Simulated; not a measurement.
## CdS: response to strain

Start from CdS in the zinc blende structure (space group F-43m, No. 216; a = 5.927 Å). Axes: x, y, z lie along the cube axes.

Strains are applied to the cell and any free atomic positions relax; under biaxial strain the out-of-plane vector relaxes too.

Method: PBE (plane waves to 420 eV, PAW, spin-orbit coupling left out).

Notes on the quantities. pressure: mean of the normal stresses, compression positive.

```json
[
 {"case": "base", "pressure": "0.00 GPa", "band gap": "1.04 eV", "electron mass": "0.12 mₑ (at Γ)"},
 {"case": "biaxial strain −2.00 %, plane normal [001], relaxed out of plane", "pressure": "0.67 GPa", "band gap": "1.02 eV", "electron mass": "0.12 mₑ out of plane, 0.12 mₑ in plane (at Γ)"},
 {"case": "biaxial strain −1.50 %, plane normal [001], relaxed out of plane", "pressure": "0.50 GPa", "band gap": "1.02 eV", "electron mass": "–"},
 {"case": "biaxial strain −1.00 %, plane normal [001], relaxed out of plane", "pressure": "0.33 GPa", "band gap": "1.03 eV", "electron mass": "0.12 mₑ (at Γ)"},
 {"case": "biaxial strain −0.50 %, plane normal [001], relaxed out of plane", "pressure": "0.16 GPa", "band gap": "1.04 eV", "electron mass": "0.12 mₑ (at Γ)"},
 {"case": "biaxial strain +0.50 %, plane normal [001], relaxed out of plane", "pressure": "-0.16 GPa", "band gap": "1.01 eV", "electron mass": "0.12 mₑ (at Γ)"},
 {"case": "biaxial strain +1.00 %, plane normal [001], relaxed out of plane", "pressure": "-0.31 GPa", "band gap": "0.98 eV", "electron mass": "0.12 mₑ (at Γ)"},
 {"case": "biaxial strain +1.50 %, plane normal [001], relaxed out of plane", "pressure": "-0.45 GPa", "band gap": "0.96 eV", "electron mass": "0.12 mₑ (at Γ)"},
 {"case": "biaxial strain +2.00 %, plane normal [001], relaxed out of plane", "pressure": "[?]", "band gap": "[?]", "electron mass": "–"},
 {"case": "biaxial strain +2.50 %, plane normal [001], relaxed out of plane", "pressure": "-0.73 GPa", "band gap": "0.90 eV", "electron mass": "0.11 mₑ out of plane, 0.12 mₑ in plane (at Γ)"}
]
```

### Question
Fill in the withheld entries from the trend.

### Answer

- biaxial strain +2.00 %, plane normal [001], relaxed out of plane, pressure: -0.60 GPa
- biaxial strain +2.00 %, plane normal [001], relaxed out of plane, band gap: 0.93 eV

Masses are band curvatures over ±0.01 Å⁻¹ around the edge. No phonon test of stability was made.

The program is a quantum-chemistry and plane-wave code.
